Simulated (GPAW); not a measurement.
## Equation of state of rutile-structure SiO2 (space group 136): energy against volume (GPAW, PBEsol)

```yaml
crystal:
  lattice:
    - [4.05863, 0.00000, 0.00000]
    - [0.00000, 4.05863, 0.00000]
    - [0.00000, 0.00000, 2.59248]
  atoms:
    - { symbol: Si, position: [0.00000, 0.00000, 0.00000] }
    - { symbol: Si, position: [0.50000, 0.50000, 0.50000] }
    - { symbol: O, position: [0.30600, 0.30600, 0.00000] }
    - { symbol: O, position: [0.80600, 0.19400, 0.50000] }
    - { symbol: O, position: [0.19400, 0.80600, 0.50000] }
    - { symbol: O, position: [0.69400, 0.69400, 0.00000] }
```

Computed with PBEsol, GPAW PAW datasets PBEsol (made by gpaw-setup) (plane waves; GPAW). Settings: mode = pw; ecut = 1040 eV; xc = PBEsol; kpts = 8 8 12; mesh shift (steps) = 0 0 0; occupations.name = fermi-dirac; occupations.width = 0.01 eV; nbands = -6; convergence.forces = 0.001 eV/Å; convergence.bands = -4; symmetry.symmorphic = false; symmetry.tolerance = 0.0005; maxiter = 100. The cell above is the first row's. The rows scale it uniformly. In all rows fractional positions and the k mesh are held. E is the free energy at the stated smearing, counted from the lowest row.

```
V (Å^3/atom)  E (meV/atom)
------------  ------------
7.117                    ?
7.272                68.40
7.427                39.40
7.582                18.86
7.736                 5.98
7.891                 0.00
8.046                 0.29
8.201                 6.18
8.355                17.15
```

Q: Fit E against V with the third-order Birch-Murnaghan form, a cubic in V^(-2/3), and predict the withheld value at V = 7.117.

A: With u = V^(-2/3) - 0.254, the rows have u = 0.012418, 0.008699, 0.005106, 0.001656, -0.001703, -0.004954, -0.008102, -0.011133. Least squares gives E = 2.255 + 1801.85·u + 282918·u² + 77930·u³. Residuals (row less fit): -0.007, 0.010, 0.018, -0.035, -0.007, 0.027, -0.006, -0.003; standard error 0.025 (degrees of freedom: 4). Its minimum lies at u = -0.003189, so V0 = (0.250811)^(-3/2) = 7.961. There d²E/du² = 564300 and d³E/du³ = 467600, so B0 = (4/9) × 7.961^(-7/3) × 564300 × 0.160218 = 318 GPa (the last factor turns the table's units into GPa), and B0' = 4 + (2/3) × 0.250811 × (467600)/564300 = 4.1. The program's pressures in the fitted runs (not shown) pass through zero at V = 7.96, 0.01 % from this V0. At the withheld row, u = 0.016273, so E = 2.255 + 1801.85 × 0.016273 + 282918 × 0.016273² + 77930 × 0.016273³ = 106.832 meV/atom. The calculation gives 106.79 meV/atom, 0.042 meV/atom below the prediction. The row lies outside the fitted rows, so this is an extrapolation. From the scatter of the fitted rows alone, a prediction at this place has a standard error of 0.075 meV/atom, so the miss is 0.6 times that.

Carrying the step between the two nearest rows on in a straight line would have given 97.40, off by 9.39; series whose last step already gives the withheld value aren't shown. The scan was laid around a cell of about the measured size, scaled by a guess for this functional; axis ratios and inner coordinates come from that cell. This is stishovite, a high-pressure phase. The runs keep the symmetry of the cell, so they don't test it for distortions. The shape of the cell and the inner coordinates aren't relaxed, so V0 and B0 belong to this uniform scaling; a relaxed crystal lies no higher in energy and is usually softer (forces reach 0.86 eV/Å in these rows). Cutoffs and mesh are single choices, not tested for convergence of this quantity. Series with a scatter that would blur these digits, or in which a gap closes, are not shown. Nor are scans whose minimum lies at an end fitted in this form.
